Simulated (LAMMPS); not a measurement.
Segregation of Au to boundaries in Ni (fcc) at 0 K.

All values are model results, not measurements: classical force field (static), pair style eam, the elements' _u3.eam files (universal-3 set of Foiles, Baskes and Daw), run in LAMMPS. Negative energies mean that Au prefers the boundary site. The share of binding sites is taken over a limited set of sites tried near the boundary plane, so it depends on how many were tried and is only a rough guide between boundaries.

```json
[
 {"boundary": "Σ11 symmetric tilt [1-10] (332)", "strongest binding": "-0.69 eV", "binding sites": "53 %", "boundary energy": "1.03 J/m²"},
 {"boundary": "Σ17 symmetric tilt [001] (410)", "strongest binding": "-1.22 eV", "binding sites": "53 %", "boundary energy": "1.35 J/m²"},
 {"boundary": "Σ17 symmetric tilt [1-10] (223)", "strongest binding": "-0.19 eV", "binding sites": "20 %", "boundary energy": "0.908 J/m²"},
 {"boundary": "Σ21 symmetric tilt [111] (4-51)", "strongest binding": "-0.91 eV", "binding sites": "87 %", "boundary energy": "1.15 J/m²"},
 {"boundary": "Σ27 symmetric tilt [1-10] (552)", "strongest binding": "-0.61 eV", "binding sites": "80 %", "boundary energy": "1.23 J/m²"},
 {"boundary": "Σ3 symmetric tilt [1-10] (112)", "strongest binding": "-0.34 eV", "binding sites": "50 %", "boundary energy": "0.862 J/m²"},
 {"boundary": "Σ37 symmetric tilt [001] (610)", "strongest binding": "-1.27 eV", "binding sites": "73 %", "boundary energy": "1.24 J/m²"},
 {"boundary": "Σ39 symmetric tilt [111] (5-72)", "strongest binding": "-0.97 eV", "binding sites": "100 %", "boundary energy": "1.32 J/m²"},
 {"boundary": "Σ51 symmetric tilt [1-10] (772)", "strongest binding": "-0.80 eV", "binding sites": "60 %", "boundary energy": "1.21 J/m²"},
 {"boundary": "Σ65 symmetric tilt [001] (810)", "strongest binding": "-1.29 eV", "binding sites": "53 %", "boundary energy": "1.12 J/m²"},
 {"boundary": "Σ89 symmetric tilt [001] (850)", "strongest binding": "-1.01 eV", "binding sites": "77 %", "boundary energy": "1.25 J/m²"}
]
```
